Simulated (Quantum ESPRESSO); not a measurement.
Quantum ESPRESSO 7.5 runs on several systems. Levels: (1) DFT, PBE, plane waves, SSSP 1.1.2 efficiency PBE; (2) DFT, PBE, plane waves, PseudoDojo 0.5 standard norm-conserving PBE (local tails restored to the Coulomb form). Common settings: task = scf, tprnfor = true, tstress = false, diagonalization = david (default), mixing_mode = plain (default), mixing_beta = 0.7 (default), mixing_ndim = 8 (default).

One run each, counts alone.

| no. | system | kind | level | k_points | ecutwfc | ecutrho | occupations | smearing | degauss | conv_thr | cell edges (Å) | k-points computed | bands | electrons | layout | SCF iterations |
|---|---|---|---|---|---|---|---|---|---|---|---|---|---|---|---|---|
| 1 | W(110) slab of 3 layers, 1x1, atoms displaced, unrelaxed, 3 atoms | metal, slab or sheet | (1) | 8×9×1 | 45 Ry | 360 Ry | smearing | mv | 0.02 Ry | 3e-09 Ry | 3.2×2.7×16.5, vacuum 12 | 69 | 25 | 42 | 8 ranks | 13 |
| 2 | fcc Cu with 4 Al on Cu sites (Al4Cu4), unrelaxed at the host's lattice constant, 8 atoms | metal, bulk | (2) | 5×5×5 | 92 Ry | 368 Ry | smearing | mv | 0.02 Ry | 8e-09 Ry | 5.1×5.1×5.1 | 10 | 53 | 88 | 8 ranks | 11 |
| 3 | diamond-structure Si with 3 B on Si sites (Si13B3), unrelaxed at the host's lattice constant, 16 atoms | compound, bulk | (1) | 3×3×3 | 45 Ry | 360 Ry | smearing | gaussian | 0.005 Ry | 1.6e-08 Ry | 7.7×7.7×7.7 | 6 | 37 | 61 | 8 ranks | 12 |
| 4 | Pt(111) slab of 3 layers, 1x1, atoms displaced, unrelaxed, 3 atoms | metal, slab or sheet | (2) | 6×6×1 | 84 Ry | 336 Ry | smearing | mv | 0.02 Ry | 3e-09 Ry | 2.8×2.8×20.5, vacuum 16 | 20 | 32 | 54 | 8 ranks | 15 |
| 5 | fcc Al with 3 Cu on Al sites, atoms displaced (Cu3Al5), unrelaxed at the host's lattice constant, 8 atoms | metal, bulk | (2) | 3×3×3 | 92 Ry | 368 Ry | smearing | mv | 0.02 Ry | 8e-09 Ry | 5.7×5.7×5.7 | 14 | 43 | 72 | 8 ranks | 13 |
| 6 | fluorite CaF2, atoms displaced (Ca2F4), 6 atoms | compound, bulk | (2) | 3×5×5 | 84 Ry | 336 Ry | fixed | not set | not set | 6e-09 Ry | 7.7×3.9×3.9 | 92 | 24 | 48 | 8 ranks | 11 |
| 7 | Pt(111) slab of 4 layers, 1x1, unrelaxed, 4 atoms | metal, slab or sheet | (2) | 7×7×1 | 84 Ry | 336 Ry | smearing | mv | 0.02 Ry | 4e-09 Ry | 2.8×2.8×15.8, vacuum 9 | 8 | 43 | 72 | 8 ranks | 12 |
| 8 | hcp Mg, atoms displaced (Mg8), 8 atoms | metal, bulk | (1) | 4×4×4 | 45 Ry | 360 Ry | smearing | mv | 0.02 Ry | 8e-09 Ry | 6.4×6.4×5.2 | 36 | 12 | 16 | 8 ranks | 11 |

Changes, each made alone in every run:
A. diagonalization: david (default) → cg

Where does each change help in SCF iterations, and where does it hurt (bar: 25 % and three or more)?


- A helps for no system and costs for 2, 5, 7; within the bar: 1, 3, 4, 6, 8. Ratios by kind (metal, slab or sheet: 1.1 to 1.3; metal, bulk: 1.0 to 1.8).

```
no.  before  A (ratio)
---  ------  ---------
1        13   16 (1.2)
2        11   20 (1.8)
3        12   13 (1.1)
4        15   17 (1.1)
5        13   19 (1.5)
6        11   11 (1.0)
7        12   16 (1.3)
8        11   11 (1.0)
```

Pairs with a ratio agree in their result (bars such as 1.0 meV/atom in energy, 10 meV/Å in forces (largest component)). An iteration's cost differs between solvers, so these counts don't give the time.
